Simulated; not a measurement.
Defect: interstitial H in wurtzite GaN, charge state +1. The step: a concerted move, in which H travels most; the atom moves 1.06 Å along (0.27, 0.02, 0.13) of the unit cell; at the start and at the end the H atom is an interstitial bonded to a host N atom; the moving atom starts with neighbours Ga at 1.93; N at 1.02 Å and ends with Ga at 1.87; N at 1.02 Å. A PBE band (plane-wave PAW, one k-point at (0.125, 0.250, 0.250), 72 host sites, 27 SCF runs with any check of the saddle's order, static, no finite-size correction) gives a forward barrier of 0.29 eV. The saddle point's order was not checked. The charge state is imposed; whether it is stable for some Fermi level was not computed. Sites that were not tried may lie lower.

Single points at the band's start and saddle point can refine it. Rough cost of one point, in units of the band's mean SCF on the same machine:

```tsv
Level	Cost of one point
PBE, a 2×2×2 k-point mesh shifted by half a step along c	about 3
r2SCAN at 500 eV, one k-point at (0.125, 0.250, 0.250)	under 2
```

Problem. Which of these move the barrier by more than 0.1 eV, and how far does each move it?

Solution. Not one does. PBE, a 2×2×2 k-point mesh shifted by half a step along c: 0.00 eV; r2SCAN at 500 eV, one k-point at (0.125, 0.250, 0.250): +0.05 eV. Each functional is compared with PBE at the same k-points.

The program is a quantum-chemistry and plane-wave code.
